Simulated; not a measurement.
Hf on the 1x1 (100) surface of rock-salt TiN (cut with top plane N + Ti), one in a 2x1 cell, started at the site 'bridge N-Ti (span 2.1 Å)'

Host crystal: rock-salt TiN, a metal or without a clear band gap (PBE).

All values below come from PBE (plane waves to 420 eV, PAW).

Set-up: 17 atoms, 6.5 Å thick at the start under the adsorbate (thin: gaps and levels are the slab's own); mesh 5x10x1; 0.1 eV smearing; dipole correction on; 8 atoms held, the rest relaxed; no symmetry held; spin-polarised, no spin-orbit, no U, no dispersion correction. The starting moment vanished. At the end it sits on top of an N, bonded to N + 4 Ti of the host. Its periodic images are only 3.00 Å away along the short side of the cell, so the values are those of a bonded row of Hf atoms, not of an isolated adatom. In PBE it is, or lies within 0.03 eV of, the lowest of the starts that converged.

```json
{
 "adsorption energy against an atom of hcp Hf": "1.59 eV",
 "work_function_of_the_top_face": "3.20 eV",
 "change_of_the_work_function": "0.38 eV",
 "change_of_the_step_from_the_bottom_to_the_top_vacuum_level_against_the_clean_slab": "0.31 eV",
 "energy_released_by_relaxation": "2.21 eV",
 "height of the binding atom over the mean of the host atoms within 0.3 Å of the top one": "210.6 pm",
 "magnetic_moment_of_the_cell": "0.00 μB",
 "nearest_host_atoms_of_the_binding_atom": "N at 2.06 Å, Ti at 3.06 Å, Ti at 3.06 Å",
 "largest_move_of_a_host_atom": "0.11 Å",
 "note": "in the relaxation the adsorbate left its starting site by 1.1 Å",
 "cost": "around 70 core-minutes (rough)"
}
```

A negative adsorption energy means that the adsorbate is more stable on the surface than in its reference.
